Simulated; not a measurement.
# Li2Se: biaxial strain −2.50 %, plane normal [111], relaxed out of plane

Base system: Li2Se in the anti-fluorite structure (space group Fm-3m, No. 225; a = 6.006 Å). Axes: x, y, z lie along the cube axes.

It is then changed as follows: compressive biaxial strain of 2.50 % in the plane normal to [111], as in epitaxy on a mismatched substrate; the out-of-plane cell vector and the atoms relax.

Method: PBE (PAW, spin-orbit coupling left out). Settings: 10×10×10 k-points, 0.05 eV Fermi–Dirac smearing.

```csv
quantity,base,changed,shift
space group,Fm-3m (No. 225),R-3m (No. 166),–
shortest interatomic distance,2.601 Å,2.552 Å,-0.049 Å
energy relative to the base (free energy F),0 meV/atom,+6.0 meV/atom,+6.0 meV/atom
"pressure (mean of the normal stresses, compression positive)",0.00 GPa,1.47 GPa,+1.47 GPa
band gap,2.98 eV,2.89 eV,-0.09 eV
gap character,–,"indirect, Γ → F",–
smallest direct gap,3.38 eV,3.46 eV,+0.08 eV
electron mass,"0.63 mₑ along k, 0.32 mₑ across (at X)","0.62 mₑ along k, 0.31 mₑ across (at X)",–
"valence-band top at Γ (three highest levels, from the VBM)","0.00, 0.00, 0.00 eV","0.00, 0.00, -0.16 eV",–
"valley order (the lowest conduction-band minima on the path, energy above the VBM, named in the base's zone)",X along ⟨100⟩ 2.98 eV; Γ 3.38 eV,X along [010] 2.89 eV; Γ 3.46 eV,–
out-of-plane strain,–,+1.12 %,–
ratio −ε⊥/ε∥,–,0.45,–
mean in-plane stress (compression positive),–,+2.2 GPa,–
```

Masses are band curvatures over ±0.01 Å⁻¹ around the edge. Along k means along the line from Γ to the band edge. No phonon test of stability was made. k-point labels follow each cell's own Brillouin zone.
